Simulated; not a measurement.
## Effect of pressure 10 GPa on NaFeAs

The parent structure is NaFeAs (space group P4/nmm, No. 129; a = 3.862 Å, c = 6.856 Å; non-magnetic; a cell from a computed database, its experimental status unchecked).

Perturbation: a hydrostatic pressure of 10 GPa.

Level of theory: PBEsol, PAW, cutoff 420 eV, spin-orbit coupling left out. Γ-centred 12×12×7 mesh, Fermi–Dirac width 0.05 eV.

| quantity | base | changed | shift |
|---|---|---|---|
| density | 4.99 g/cm³ | 5.68 g/cm³ | +0.685 g/cm³ |
| lattice parameter a | 3.862 Å | 3.742 Å | -0.1205 Å |
| c/a ratio | 1.775 | 1.717 | -0.058 |
| shortest interatomic distance | 2.310 Å | 2.276 Å | -0.034 Å |
| enthalpy H = E + PV relative to the base's energy | – | +0.99 eV/atom | – |
| band gap | zero | zero | – |

Load acts through the strain it causes; cell and atoms are relaxed under it. No phonon test of stability was made. Competing high-pressure phases were not computed. Starting moments died away, wholly or in part, for the base; another magnetic solution may exist. The final runs are not spin-polarised. NaFeAs has a high density of states at the Fermi level and may be magnetic at this level.
